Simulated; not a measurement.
WRu$_{3}$ (P6_3/mmc), the program with PBEsol, DFPT electron-phonon coupling, linearised Boltzmann equation. Phonon-limited resistivity 30.7 μΩ·cm at 300 K along x (a = (5.44, 0.00, 0.00) Å; b = (-2.72, 4.71, 0.00) Å; c = (0.00, 0.00, 4.33) Å), 41.5 μΩ·cm at 400 K, current-weighted mean free path 3.9 nm, Drude plasma energy 4.98 eV.

Q: Estimate the electronic thermal conductivity at 300 K by the Wiedemann-Franz law (L₀ = 2.44×10⁻⁸ W·Ω/K²).

A: L₀T/ρ = 2.44×10⁻⁸ × 300/(30.7×10⁻⁸) = 23.8 W/(m·K). Inelastic scattering puts the true Lorenz number somewhat under L₀ near and below the Debye temperature.

Q: What temperature coefficient of resistance follows, and how does it compare with 1/T?

A: (ρ₄₀₀ − ρ₃₀₀)/(100 K × ρ₃₀₀) = 3.52×10⁻³ K⁻¹, against 1/T = 3.33×10⁻³ K⁻¹ for a resistivity proportional to T. It lies higher because phonons are still being populated at 300 K; impurities would add a constant and lower it.

Q: What is the classical skin depth at 100 GHz (nonmagnetic, μ₀ = 1.257×10⁻⁶ H/m)?

A: δ = √(ρ/(π f μ₀)) = 882 nm.

A metal at this level (no band gap). Only scattering by harmonic phonons is included (no impurities, grain boundaries, electron-electron scattering or thermal expansion). Spin-orbit coupling is left out, which matters with elements this heavy. Halving the electron mesh (20x20x20) moves the resistivity by up to 6 % at 300 K, the mean free path by up to 10 %. Smearing 0.20 eV; phonons on a 3x3x3 q mesh, which this run doesn't test.

Computed structure with no diffraction record at hand here (it may be known, metastable or hypothetical): WRu3 (P6_3/mmc).
